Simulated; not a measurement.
**ScAl3: element substitutions**

Base system: ScAl$_{3}$ in the Cu3Au type structure (space group Pm-3m, No. 221).

Space group Pm-3m (No. 221); a = 4.0716 Å, b = 4.0716 Å, c = 4.0716 Å, α = 90.00°, β = 90.00°, γ = 90.00°

```
atom  site  symmetry       x       y       z
----  ----  --------  ------  ------  ------
Al      3c    4/mm.m  0.0000  0.5000  0.5000
Sc      1a      m-3m  0.0000  0.0000  0.0000
```

Each row replaces one element on all its sites; cell and atoms are relaxed.

Levels (PAW, earlier PAW set): PBEsol (420 eV, no spin-orbit coupling); r2SCAN (500 eV, spin-orbit coupling left out); PBEsol+SOC (420 eV, spin-orbit coupling included).

Pressures by level, all at the geometries relaxed with PBEsol:

| case | PBEsol | r2SCAN | PBEsol+SOC |
|---|---|---|---|
| base | 0.0 GPa | 1.0 GPa | 0.0 GPa |
| Al → B | 0.0 GPa | (withheld) | 0.0 GPa |
| Sc → Y | 0.0 GPa | (withheld) | 0.0 GPa |
| Sc → Ti | 0.0 GPa | (withheld) | 0.0 GPa |

Q: Some entries are withheld; estimate them.

A: 
- Al → B, r2SCAN: 5.7 GPa
- Sc → Y, r2SCAN: 1.4 GPa
- Sc → Ti, r2SCAN: 0.6 GPa

Single points use the geometry relaxed with PBEsol. Their cutoffs differ, which shifts pressures a little. Differences between runs with and without spin-orbit coupling are approximate. Stability against distortions was not tested. As relaxed here, ScB3 is a hypothetical phase, not in the database extracts checked. For YAl3 and TiAl3 in this form, whether it has been made was not checked. The runs without spin-orbit coupling are not spin-polarised. TiAl3 has a high density of states at the Fermi level and may be magnetic at this level.
